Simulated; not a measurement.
**V4GeS8, pressure series**

Base system: V₄GeS₈ (space group Imm2, No. 44; a = 6.7030 Å, b = 6.7539 Å, c = 9.5161 Å; ferromagnetic; a cell from a computed database, its experimental status unchecked).

Cell and atoms are relaxed at each pressure.

Calculations: Kohn–Sham DFT with the PBEsol functional, run with PAW and 420 eV plane waves, no spin-orbit coupling.

Notes on the quantities. enthalpy: H = E + PV relative to the base's energy.

```csv
case,enthalpy,volume per atom,largest site moment
base,–,16.57 Å³,0.47 μB
pressure 0.3 GPa,+0.03 eV/atom,16.51 Å³,0.46 μB
pressure 0.7 GPa,+0.07 eV/atom,16.44 Å³,0.45 μB
pressure 1.5 GPa,+0.15 eV/atom,…,0.44 μB
pressure 3 GPa,+0.31 eV/atom,16.04 Å³,0.41 μB
```

Some entries are withheld; estimate them.


- pressure 1.5 GPa, volume per atom: 16.29 Å³

The magnetic state is the one reached from the starting moments; the real material's order can differ, and small cells can't hold many antiferromagnetic ones. Load acts through the strain it causes; cell and atoms are relaxed under it. Whether these cells are dynamically stable was not tested.
